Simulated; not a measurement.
# A constructed model of the (0001) surface of hcp Ti, a pseudomorphic layer of V in the host's stacking (bottom of the slab: a bare face, its two planes held)

Level of theory: PBE (plane waves to 420 eV, PAW).

Set-up: 7 atoms, 14.4 Å thick at the start; mesh 15x15x1; 0.1 eV smearing; dipole correction on; 2 atoms held, the rest relaxed; held to the start's symmetry, so lower structures may exist; spin-polarised, started from 2 μB on V and none on Ti; orders that need a larger cell were not tried, no spin-orbit, no U. It is one candidate, not shown to be the stable structure of the face.

- work function of the top face: 3.83 eV
- energy released by relaxation: 0.54 eV (from a guessed start, out of which the V layer sinks by 0.67 Å; it depends on that guess)
- magnetic moment of the cell: 2.61 μB (about 1.5 μB on V and 0.5 μB on the outermost Ti of the held bottom face)
- cost: very roughly 10 core-minutes
